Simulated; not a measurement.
## Step by step: formation energy of AlRh (CsCl type, Pm-3m) from the elements

We look at the formation energy of AlRh (CsCl type, Pm-3m) from the elements. Reaction: Rh (fcc) + Al (fcc) → AlRh (CsCl type). A negative value means that the right-hand side lies lower. The value is per atom of the solid.

AlRh (CsCl type, Pm-3m), 2 atoms in the cell; this is a cell whose start was taken from, or built on, an entry of a structure database, and that this text hasn't matched to a measured one; spin state with PBE: run without spin. Conventional cell: a = 3.0018 Å, b = 3.0018 Å, c = 3.0018 Å, α = 90.00°, β = 90.00°, γ = 90.00°.

Method: PAW, neutral cells at 0 K with nuclei at rest, on structures from PBE. The program runs with its PAW set soft_1. A dispersion term (D3(BJ), or D4 for r2SCAN) was computed beside these levels and is taken off wherever the name lacks it. Space groups of crystals are read within 0.01 Å.

Total energies of the cells in eV, at zero smearing width. They compare only within one column; the weights balance every element.

| cell | atoms | weight | PBE |
|---|---|---|---|
| AlRh (CsCl type) | 2 | +1 | -6942.59313 |
| Rh (fcc) | 1 | −1 | -6402.93584 |
| Al (fcc) | 1 | −1 | -537.50448 |

PBE: (-6942.59313) − (-6402.93584) − (-537.50448) = -2.153 eV; dividing by 2 atoms gives -1.08 eV/atom.

What follows from the PBE value: A formula unit of AlRh has 2 atoms, so it forms with -1.0764 × 2 = -2.153 eV, or -207.7 kJ/mol at 96.485 kJ/mol per eV.
